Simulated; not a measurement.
## Element substitutions in Mo2N

Start from Mo2N in the anti-anatase structure (space group I4_1/amd, No. 141; a = 4.255 Å, c = 7.926 Å).

Each row replaces one element on all its sites; cell and atoms are relaxed.

Method: r2SCAN (PAW; 500 eV plane waves; no spin-orbit coupling), earlier PAW set.

```json
[
 {"variant": "base", "c/a ratio": "1.863", "shortest interatomic distance": "2.089 Å"},
 {"variant": "N → Bi", "c/a ratio": "1.722", "shortest interatomic distance": "2.382 Å"},
 {"variant": "N → Cl", "c/a ratio": "1.611", "shortest interatomic distance": "2.284 Å"},
 {"variant": "N → As", "c/a ratio": "1.630", "shortest interatomic distance": "2.538 Å"}
]
```

No phonon test of stability was made. As relaxed here, BiMo2, Mo2Cl and Mo2As are hypothetical phases, not in the database extracts checked. No Hubbard U is applied, and correlation can decide whether such a compound is a metal. The final runs are not spin-polarised.
